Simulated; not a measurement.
A computed series for AgI: carrier doping

Take AgI in the zinc blende structure (space group F-43m, No. 216; a = 6.6279 Å) as the base.

Carriers are added at fixed cell with a uniform background; the Fermi–Dirac width is that of 300 K.

Computed with plane-wave PAW DFT at the PBE level (unnamed code 420 eV), no spin-orbit coupling.

Notes on the quantities. Fermi level from band edge: Fermi level relative to the doped band's edge (positive inside the band; to 0.05 eV).

| hole density (10^21 cm⁻³) | Fermi level from band edge (eV) |
|---|---|
| 0.5 | 0.10 |
| 1 | ? |
| 1.5 | 0.20 |
| 5 | 0.40 |

### Question
Fit E_F = C n^s, fitted as a line in log–log form (a parabolic band gives s = 2/3) to the rows shown and predict the withheld row.

### Answer
Least squares on the printed values gives C = 0.15 eV, s = 0.60 (largest residual 0.00 eV); this predicts 0.15 eV, and the run gives 0.15 eV, in agreement.

Carriers are added with a uniform compensating background; total energy and stress of such cells depend on the potential's zero and are not compared; many-body gap narrowing is missing at this level. Whether these cells are dynamically stable was not tested.
